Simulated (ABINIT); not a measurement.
**Predicting one run from its neighbours: the energy of slabs against their depth, a (111) slab of Sr (cut from a parent of space group no. 225; 4 atoms in the cell)**

```xyz
4
Lattice="4.2863 0.0000 0.0000 2.1432 3.7121 0.0000 0.0000 0.0000 24.4993" Properties=species:S:1:pos:R:3 pbc="T T T"
Sr     0.0000     0.0000     7.0000
Sr     2.1432     1.2374    10.4997
Sr     4.2863     2.4747    13.9995
Sr     0.0000     0.0000    17.4993
```
(The smallest cell of the table.)

Level of theory: PBE, PAW (JTH v2.0 PBE PAW) (plane waves; ABINIT).

Base settings: pseudos = [Sr.GGA_PBE-JTH.xml]; ecut = 544 eV; pawecutdg = 1088 eV; pawxcdev = 0; ixc = 11; occopt = 3; tsmear = 0.00367493 Ha; ngkpt = 4 4 1; nshiftk = 1; shiftk = 0 0 0.

The starting cell has typed, rounded lattice constants, without a prior relaxation at this level. The slab is cut from that crystal, and its faces are unrelaxed. Its lattice was rescaled by up to half a per cent. Without a gap this mesh is coarse (it stands for a supercell whose shortest in-plane vector is 17 Å).

Deep slabs follow E = 2Aγ + N·e, so a straight line through E against N gives the surface energy without a separate bulk run; a round N·e is taken off to keep the numbers short. The area A is 15.911 Å².

| atoms N | E − N·(-844.646 eV) (eV) |
|---|---|
| 4 | 0.3461 |
| 5 | 0.2585 |
| 6 | 0.1725 |
| 7 | ? |
| 8 | -0.0004 |

**Question.** Fit the line to the 4 rows given and predict the withheld one.

**Answer.** Means: x̄ = 5.7500, ȳ = 0.19418. Σ(x − x̄)(y − ȳ) = -0.7573 and Σ(x − x̄)² = 8.750, so b = -0.08655 and a = ȳ − b·x̄ = 0.69184; γ = a/2A = 0.348 J/m² (unrelaxed) and e = -844.7325 eV per atom. The largest residual of the fitted rows is 0.00059. At x = 7 the line gives 0.0860 eV. The run gave 0.0865 eV, a miss of 0.0005 eV. The table is a window of a longer ladder. The rows were chosen because the form fits them, the withheld one included, so this shows the method and is no test of the form.

Left out of this page: 2 runs of the series outside the window shown, repeating another row's setting, or not comparable.
